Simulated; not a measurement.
A structure of Cu-slab on MoSe2 (a run towards one local minimum of the spacing) (MoSe2 trigonal-prismatic (1H); layers strained to one cell) off equilibrium:

```
CELL_PARAMETERS angstrom
      6.56456     0.00000     0.00000
     -3.28228     5.68508     0.00000
      0.00000     0.00000    30.42300
ATOMIC_POSITIONS crystal
  Se 0.33333 0.16667 0.29583
  Se 0.33333 0.66667 0.29583
  Se 0.83333 0.16667 0.29583
  Se 0.83333 0.66667 0.29583
  Mo 0.16667 0.33333 0.35072
  Mo 0.16667 0.83333 0.35072
  Mo 0.66667 0.33333 0.35072
  Mo 0.66667 0.83333 0.35072
  Se 0.33333 0.16667 0.40561
  Se 0.33333 0.66667 0.40561
  Se 0.83333 0.16667 0.40561
  Se 0.83333 0.66667 0.40561
  Cu 0.00000 0.00000 0.50094
  Cu 0.14286 0.42857 0.50094
  Cu 0.28571 0.85714 0.50094
  Cu 0.42857 0.28571 0.50094
  Cu 0.57143 0.71429 0.50094
  Cu 0.71429 0.14286 0.50094
  Cu 0.85714 0.57143 0.50094
  Cu 0.19048 0.23810 0.56869
  Cu 0.33333 0.66667 0.56869
  Cu 0.47619 0.09524 0.56869
  Cu 0.61905 0.52381 0.56869
  Cu 0.76190 0.95238 0.56869
  Cu 0.90476 0.38095 0.56869
  Cu 0.04762 0.80952 0.56869
  Cu 0.23810 0.04762 0.63644
  Cu 0.38095 0.47619 0.63644
  Cu 0.52381 0.90476 0.63644
  Cu 0.66667 0.33333 0.63644
  Cu 0.80952 0.76191 0.63644
  Cu 0.95238 0.19048 0.63644
  Cu 0.09524 0.61905 0.63644
  Cu 0.00000 0.00000 0.70418
  Cu 0.14286 0.42857 0.70418
  Cu 0.28571 0.85714 0.70418
  Cu 0.42857 0.28571 0.70418
  Cu 0.57143 0.71429 0.70418
  Cu 0.71429 0.14286 0.70418
  Cu 0.85714 0.57143 0.70418
```

The numbers are results of PBE+D3(BJ) (plane waves to 420 eV, PAW), not measurements. Scalar-relativistic, without spin–orbit coupling; the runs are not spin-polarised. Its k-point mesh 6×6×1, Fermi–Dirac width 0.05 eV. A dipole correction is on.

**Question.** What forces act on the atoms (eV/Å, in the order given)?

**Answer.** 
| atom | Fx | Fy | Fz |
|---|---|---|---|
| Se1 | -0.001 | 0.000 | -0.074 |
| Se2 | 0.000 | 0.000 | -0.073 |
| Se3 | 0.000 | -0.001 | -0.074 |
| Se4 | 0.001 | 0.001 | -0.074 |
| Mo5 | 0.003 | -0.003 | 0.030 |
| Mo6 | -0.004 | -0.001 | 0.030 |
| Mo7 | 0.000 | 0.000 | 0.016 |
| Mo8 | 0.001 | 0.004 | 0.030 |
| Se9 | 0.018 | 0.066 | 0.436 |
| Se10 | 0.000 | 0.000 | 0.420 |
| Se11 | -0.066 | -0.018 | 0.436 |
| Se12 | 0.049 | -0.049 | 0.436 |
| Cu13 | 0.000 | 0.000 | -0.199 |
| Cu14 | -0.017 | 0.045 | -0.223 |
| Cu15 | 0.047 | -0.007 | -0.223 |
| Cu16 | -0.040 | -0.074 | -0.409 |
| Cu17 | -0.030 | -0.037 | -0.223 |
| Cu18 | 0.084 | 0.002 | -0.409 |
| Cu19 | -0.044 | 0.072 | -0.409 |
| Cu20 | -0.014 | 0.014 | 0.002 |
| Cu21 | 0.000 | 0.000 | 0.038 |
| Cu22 | 0.016 | -0.003 | 0.002 |
| Cu23 | -0.010 | -0.012 | 0.002 |
| Cu24 | -0.005 | -0.020 | 0.002 |
| Cu25 | -0.006 | 0.015 | 0.002 |
| Cu26 | 0.019 | 0.005 | 0.002 |
| Cu27 | 0.004 | 0.013 | -0.093 |
| Cu28 | 0.004 | 0.005 | -0.087 |
| Cu29 | -0.006 | 0.001 | -0.087 |
| Cu30 | 0.000 | 0.000 | -0.075 |
| Cu31 | 0.009 | -0.010 | -0.093 |
| Cu32 | -0.013 | -0.003 | -0.093 |
| Cu33 | 0.003 | -0.006 | -0.087 |
| Cu34 | 0.000 | 0.000 | 0.157 |
| Cu35 | 0.000 | -0.005 | 0.160 |
| Cu36 | -0.004 | 0.002 | 0.160 |
| Cu37 | 0.001 | 0.002 | 0.162 |
| Cu38 | 0.004 | 0.002 | 0.160 |
| Cu39 | -0.002 | 0.000 | 0.162 |
| Cu40 | 0.001 | -0.002 | 0.162 |
